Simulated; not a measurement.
Step 3 of the relaxation of S on the Zn site (broken-bond start) in zinc-blende ZnS, charge +1: positions (Å) and forces (eV/Å). Computed with PBE, PAW (plane waves to 420 eV). 2×2×2 shifted k-points, spin-polarised from a moment of 1 μB. The relaxation began from the geometry relaxed at the charge before, with small random moves. Other starts of this defect can end lower.

```
64
Lattice="10.8872 0.0000 0.0000 0.0000 0.0000 -10.8872 0.0000 10.8872 0.0000" Properties=species:S:1:pos:R:3:forces:R:3 pbc="T T T"
S     -0.2214     0.2305     0.2383   -0.3559    0.3790    0.3705
Zn     0.0630     2.7527    -2.7762   -0.0197    0.0078    0.0112
Zn     2.7728     2.7725    -0.0597    0.0070   -0.0371    0.0127
Zn     2.7235    -0.0151    -2.7104   -0.0087   -0.0017   -0.0050
S      1.3593     4.0923    -1.3632    0.0072    0.0065   -0.0012
S      1.3777     1.3476    -4.0865   -0.0237    0.0053    0.0004
S      4.0884     1.3544    -1.3633   -0.0029    0.0079    0.0132
S      4.0869     4.0807    -4.0826    0.0096   -0.0117   -0.0100
Zn    -0.0061     5.4451     0.0056    0.0079    0.0146    0.0033
Zn     0.0104     8.1658    -2.7155    0.0123    0.0014    0.0107
Zn     2.7203     8.1597    -0.0198   -0.0002    0.0083    0.0247
Zn     2.7356     5.4459    -2.7343   -0.0139    0.0334    0.0249
S      1.3919     9.4933    -1.3880    0.1593   -0.1648   -0.1679
S      1.3649     6.8091    -4.0739   -0.0084   -0.0412   -0.0441
S      4.0839     6.8054    -1.3644    0.0439   -0.0483   -0.0016
S      4.0788     9.5211    -4.0718    0.0482    0.0036   -0.0521
Zn    -0.0065     0.0032    -5.4346    0.0170    0.0004    0.0086
Zn    -0.0218     2.7878    -8.1014   -0.0696   -0.0049    0.0094
Zn     2.7296     2.7243    -5.4385   -0.0078    0.0007    0.0085
Zn     2.7730    -0.0750    -8.1231    0.0034    0.0354   -0.0111
S      1.3683     4.1062    -6.7763    0.0105   -0.0250   -0.0236
S      1.4028     1.4311    -9.4505    0.0378   -0.1275   -0.1299
S      4.0772     1.3616    -6.8065    0.0050   -0.0067    0.0128
S      4.0815     4.0791    -9.5127    0.0018    0.0139   -0.0009
Zn    -0.0053     5.4587    -5.4242    0.0069    0.0170    0.0154
Zn     0.0589     8.1123    -8.1313   -0.0002   -0.0130    0.0079
Zn     2.7324     8.1544    -5.4368   -0.0077    0.0083    0.0397
Zn     2.7284     5.4498    -8.1530   -0.0020   -0.0024   -0.0109
S      1.3583     9.5209    -6.7918   -0.0015    0.0047    0.0065
S      1.3735     6.7944    -9.5331   -0.0143    0.0062   -0.0035
S      4.0868     6.8026    -6.7983    0.0084   -0.0051   -0.0024
S      4.0883     9.5116    -9.5361   -0.0068    0.0128    0.0031
Zn     5.4406     0.0059     0.0088   -0.0042   -0.0110    0.0025
Zn     5.4397     2.7255    -2.7214   -0.0020    0.0003    0.0028
Zn     8.0975     2.7861     0.0422    0.0343   -0.0143    0.0196
Zn     8.1307    -0.0499    -2.7578    0.0072   -0.0092   -0.0187
S      6.7833     4.1029    -1.3600    0.0105   -0.0200   -0.0125
S      6.8062     1.3666    -4.0751   -0.0095   -0.0026   -0.0021
S      9.4524     1.4447    -1.4028    0.1190   -0.1070   -0.0245
S      9.5214     4.0829    -4.0734   -0.0018    0.0075   -0.0039
Zn     5.4324     5.4555     0.0093   -0.0266    0.0238    0.0007
Zn     5.4473     8.1544    -2.7317   -0.0409    0.0092    0.0208
Zn     8.1251     8.1163    -0.0487    0.0209   -0.0021    0.0018
Zn     8.1586     5.4486    -2.7181    0.0185   -0.0007    0.0020
S      6.7978     9.5256    -1.3552   -0.0094    0.0108   -0.0056
S      6.8087     6.8013    -4.0816    0.0076   -0.0025   -0.0123
S      9.5324     6.8005    -1.3626   -0.0029    0.0018    0.0045
S      9.5346     9.5192    -4.0787   -0.0086    0.0280   -0.0014
Zn     5.4275     0.0038    -5.4240   -0.0125   -0.0066    0.0190
Zn     5.4472     2.7198    -8.1547   -0.0013   -0.0013   -0.0189
Zn     8.1608     2.7298    -5.4364    0.0092   -0.0086   -0.0045
Zn     8.1094     0.0277    -8.0845   -0.0029    0.0468   -0.0372
S      6.8047     4.0807    -6.8012    0.0004   -0.0026    0.0060
S      6.8065     1.3551    -9.5175   -0.0339    0.0156    0.0237
S      9.5297     1.3674    -6.7944   -0.0082    0.0089    0.0279
S      9.5258     4.0875    -9.5197   -0.0112    0.0191    0.0208
Zn     5.4484     5.4410    -5.4398   -0.0091    0.0088    0.0001
Zn     5.4369     8.1637    -8.1548    0.0071   -0.0110   -0.0109
Zn     8.1664     8.1662    -5.4314   -0.0120   -0.0160   -0.0056
Zn     8.1608     5.4442    -8.1518    0.0116   -0.0020   -0.0138
S      6.7821     9.5195    -6.7760    0.0207   -0.0034   -0.0060
S      6.8062     6.8072    -9.5130   -0.0185   -0.0025    0.0044
S      9.5222     6.8092    -6.8017   -0.0030   -0.0017    0.0156
S      9.4548     9.4813    -9.4417    0.1086   -0.0332   -0.1139
```

The cell's energy here lies 0.046 eV above the relaxed end, reached after 18 steps.
